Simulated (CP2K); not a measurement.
CP2K run on Hf2S (P6_3/mmc, 6 atoms in the cell): self-consistent single point.

Method of the run: PBEsol, GPW, DZVP-MOLOPT-SR-GTH basis, GTH-PBE potentials (GTH_POTENTIALS) in CP2K.

```yaml
crystal:
  lattice:
    - [3.32366, 0.00000, 0.00000]
    - [-1.66183, 2.87837, 0.00000]
    - [0.00000, 0.00000, 11.54165]
  atoms:
    - { symbol: Hf, position: [0.66667, 0.33333, 0.89981] }
    - { symbol: Hf, position: [0.33333, 0.66667, 0.10019] }
    - { symbol: Hf, position: [0.33333, 0.66667, 0.39981] }
    - { symbol: Hf, position: [0.66667, 0.33333, 0.60019] }
    - { symbol: S, position: [0.00000, 0.00000, 0.75000] }
    - { symbol: S, position: [0.00000, 0.00000, 0.25000] }
```

Reference input (self-consistent single point, DFT LDA (Pade form), GPW, DZVP-MOLOPT-SR-GTH basis, GTH-PADE potentials (GTH_POTENTIALS)): CUTOFF = 500 Ry; REL_CUTOFF = 40 Ry; SMEAR/METHOD = FERMI_DIRAC; ELECTRONIC_TEMPERATURE = 580.23 K; KPOINTS/SCHEME = MONKHORST-PACK 8 8 2; GAMMA_CENTERED = T; XC_FUNCTIONAL = PADE; Hf/BASIS_SET = DZVP-MOLOPT-SR-GTH-q12; Hf/POTENTIAL = GTH-PADE-q12; S/BASIS_SET = DZVP-MOLOPT-SR-GTH-q6; S/POTENTIAL = GTH-PADE-q6; METHOD = GPW. This run's input differs from it in these lines:

```diff
@@ -43,3 +43,6 @@
     &XC
-      &XC_FUNCTIONAL PADE
+      &XC_FUNCTIONAL
+        &PBE
+          PARAMETRIZATION PBESOL
+        &END PBE
       &END XC_FUNCTIONAL
@@ -78,3 +81,3 @@
       BASIS_SET DZVP-MOLOPT-SR-GTH-q12
-      POTENTIAL GTH-PADE-q12
+      POTENTIAL GTH-PBE-q12
     &END KIND
@@ -82,3 +85,3 @@
       BASIS_SET DZVP-MOLOPT-SR-GTH-q6
-      POTENTIAL GTH-PADE-q6
+      POTENTIAL GTH-PBE-q6
     &END KIND
```

Output (repeated stretches shortened):

```
 SCF WAVEFUNCTION OPTIMIZATION

  Step     Update method      Time    Convergence         Total energy    Change
     1 NoMix/Diag. 0.20E+00      -     1.46195852      -218.5471933095 -2.19E+02
     2 Broy./Diag. 0.20E+00      -     0.02672646      -218.7598961956 -2.13E-01
     3 Broy./Diag. 0.20E+00      -     0.06038368      -217.8080257084  9.52E-01
     4 Broy./Diag. 0.20E+00      -     0.01337728      -217.3992051891  4.09E-01
     5 Broy./Diag. 0.20E+00      -     0.00381910      -217.2609679722  1.38E-01
     6 Broy./Diag. 0.20E+00      -     0.00281531      -217.2462427474  1.47E-02
     7 Broy./Diag. 0.20E+00      -     0.00029645      -217.2596362544 -1.34E-02
     8 Broy./Diag. 0.20E+00      -     0.00078744      -217.2751372534 -1.55E-02
     9 Broy./Diag. 0.20E+00      -     0.00000790      -217.2794270117 -4.29E-03
    10 Broy./Diag. 0.20E+00      -     0.00001582      -217.2791289913  2.98E-04
    11 Broy./Diag. 0.20E+00      -     0.00000050      -217.2790337202  9.53E-05
  *** SCF run converged in    11 steps ***

  Overlap energy of the core charge distribution:               0.00000000066302
  Self energy of the core charge distribution:               -338.51375012865378
  Core Hamiltonian energy:                                     73.32556579922202
  Hartree energy:                                              76.71853734781698
  Exchange-correlation energy:                                -28.80865032607947
  Electronic entropic energy:                                  -0.00073641462126
  Fermi energy:                                                 0.42250741567807

  Total energy:                                              -217.27903372022931
  Total energy (extrapolated to T->0):                       -217.27866551291868

                     Mulliken Population Analysis

   [... lines left out ...]

 STRESS| Analytical stress tensor [bar]
 STRESS|                        x                   y                   z
 STRESS|      x        3.42748815787E+04   6.74309776037E+00   6.55072148668E-08
 STRESS|      y        6.74309776037E+00   3.42823840068E+04   2.50438321687E-03
 STRESS|      z        6.55072148668E-08   2.50438321687E-03   6.78519808523E+04
 STRESS| 1/3 Trace                                             4.54697488126E+04
```

The run converged in 11 iterations. Against the reference run the pressure goes from -5.44 to 4.55 GPa and the largest force goes from 0.071 to 0.018 eV/Å.

The starting cell comes from a database of computed structures (which also holds hypothetical and non-ambient phases and stackings), without a prior relaxation at this level. Its lattice was rescaled by a random factor within 2.5 % of one. Values carry the incompleteness of an atom-centred basis. The potentials were made for another functional than the one used. With a pressure of about 5 GPa the cell is away from its equilibrium volume at this level.

Cost on one core of a shared machine: roughly 3 min.
